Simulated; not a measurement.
A structure of InS on InS on InS on InS (facing atoms over hollows or bridges; InS a predicted or substrate-bound sheet, here free) off equilibrium:

```yaml
crystal:
  lattice:
    - [3.87341, 0.00000, 0.00000]
    - [-1.93670, 3.35447, 0.00000]
    - [0.00000, 0.00000, 48.10000]
  atoms:
    - { symbol: S, position: [0.66667, 0.33333, 0.18711] }
    - { symbol: In, position: [0.33333, 0.66667, 0.21185] }
    - { symbol: In, position: [0.33333, 0.66667, 0.27048] }
    - { symbol: S, position: [0.66667, 0.33333, 0.29522] }
    - { symbol: S, position: [0.00000, 0.00000, 0.35967] }
    - { symbol: In, position: [0.66667, 0.33333, 0.38441] }
    - { symbol: In, position: [0.66667, 0.33333, 0.44304] }
    - { symbol: S, position: [0.00000, 0.00000, 0.46778] }
    - { symbol: S, position: [0.33333, 0.66667, 0.53222] }
    - { symbol: In, position: [0.00000, 0.00000, 0.55696] }
    - { symbol: In, position: [0.00000, 0.00000, 0.61559] }
    - { symbol: S, position: [0.33333, 0.66667, 0.64033] }
    - { symbol: S, position: [0.66667, 0.33333, 0.70478] }
    - { symbol: In, position: [0.33333, 0.66667, 0.72952] }
    - { symbol: In, position: [0.33333, 0.66667, 0.78815] }
    - { symbol: S, position: [0.66667, 0.33333, 0.81289] }
```

Level of theory: PBE+D3(BJ) (plane waves to 420 eV, PAW). Spin–orbit coupling is left out. Its k-point mesh 9×9×1, Fermi–Dirac width 0.01 eV. A dipole correction is on.

Task: What forces act on the atoms (eV/Å, in the order given)?

Result: 
| atom | Fx | Fy | Fz |
|---|---|---|---|
| S1 | 0.000 | 0.000 | -0.028 |
| In2 | 0.000 | 0.000 | 0.139 |
| In3 | 0.000 | 0.000 | -0.083 |
| S4 | 0.000 | 0.000 | 0.038 |
| S5 | 0.000 | 0.000 | -0.036 |
| In6 | 0.000 | 0.000 | 0.088 |
| In7 | 0.000 | 0.000 | -0.085 |
| S8 | 0.000 | 0.000 | 0.033 |
| S9 | 0.000 | 0.000 | -0.036 |
| In10 | 0.000 | 0.000 | 0.087 |
| In11 | 0.000 | 0.000 | -0.086 |
| S12 | 0.000 | 0.000 | 0.033 |
| S13 | 0.000 | 0.000 | -0.040 |
| In14 | 0.000 | 0.000 | 0.085 |
| In15 | 0.000 | 0.000 | -0.139 |
| S16 | 0.000 | 0.000 | 0.028 |
